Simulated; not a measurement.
We consider AlB2-type AlB2, described by r²SCAN+rVV10 (PAW).

Run with plane-wave cutoff 560 eV, 24×24×18 k mesh (along the axes of the cell as run), Fermi–Dirac smearing 0.05 eV, scalar-relativistic PAW data made under PBE.

Shape and atoms are relaxed at each volume.

Pressure at four volumes; x = ln(V/8.436 Å³). One pressure is withheld.

```tsv
V (Å³/atom)	x	P (GPa)
8.098	-0.0409	8.33
8.436	0.0000	0.00
8.604	0.0197	-3.59
8.773	0.0392	?
```

Problem. Pass a parabola P(x) through the three rows shown, estimate the bulk modulus and its pressure derivative near zero pressure, and predict the withheld pressure.

Solution. Slopes between the rows: (0.00 − (8.33))/(0.0000 − (-0.0409)) = -203.67 and (-3.59 − (0.00))/(0.0197 − (0.0000)) = -182.23 GPa. Their difference over the span 0.0606 is c = 21.44/0.0606 = 353.8 GPa, so P(x) = 8.33 + (-203.67)(x − (-0.0409)) + 353.8 (x − (-0.0409))(x − (0.0000)). At the middle row B = −dP/dx = −[-203.67 + 353.8 × 0.0409] = 189.2 GPa, and B′ = dB/dP = 2c/B = 3.7. At x = 0.0392 the parabola gives -6.87 GPa; the run gives -6.83 GPa. The Birch–Murnaghan fit to the energies at all volumes has B0 = 188 GPa and B′ = 4.0.

Measured, for comparison: bulk modulus 170 ± 1 GPa (300 K, no zero-point or thermal correction, Al-deficient sample, Al0.89B2; as tabulated in Loa et al. (2002), arXiv:cond-mat/0206051). Computed (rounded) less measured: bulk modulus +11 %.

Note: the bulk modulus comes from volumes at which shape and atoms were relaxed.
